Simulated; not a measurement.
WSe2: energy against strain

WSe2 (2H layered, P6_3/mmc, 19.843 Å³/atom at rest, c along z) under a strain ε along a direction in the basal plane (axis x), the other axes held. PBE-D3(BJ) in a plane-wave DFT program (PAW, default set), 420 eV, 12×12×3 Γ-centred mesh, Fermi-Dirac smearing 0.05 eV; ions are relaxed within the symmetry of each cell.

Here s stands for strain and y for E less E0.

```
strain (%)  E less E0 (meV/atom)
----------  --------------------
-3.00                          ?
-1.20                       1.86
-0.60                       0.46
0.00                        0.00
0.60                        0.44
1.20                        1.74
```

**Question.** Fit y against s with a parabola, and predict the withheld value at s = -3.00.

**Answer.** Least squares gives y = 0.000 - 0.0433·s + 1.2500·s². Residuals (row less fit): 0.008, -0.016, 0.000, 0.016, -0.008; standard error 0.018 (degrees of freedom: 2). Twice the quadratic coefficient over the volume, 2 × 1.2500 meV × 10⁴ × 0.1602 / 19.843 Å³, is the elastic constant C11 = 202 ± 2 GPa. At the withheld row, y = 0.000 - 0.0433 × (-3.0) + 1.2500 × (-3.0)² = 11.380 meV/atom. The calculation gives 12.26 meV/atom, 0.880 meV/atom above the prediction (7.2 % of the range of y in the table). The row lies outside the fitted rows, so this is an extrapolation. From the scatter of the fitted rows alone, a prediction at this place has a standard error of 0.115 meV/atom, so the miss is 7.7 times that.

One order more, fitted to all 11 runs of the series, follows each within 0.01, so the miss is the next term of a smooth law. Rows are the converged runs of the series near zero and its far end; series whose fitted rows scatter by over a few per cent of the range, as at a crossing or softening among them, aren't shown in this form. Most that stay on the fit to the last digits aren't either.
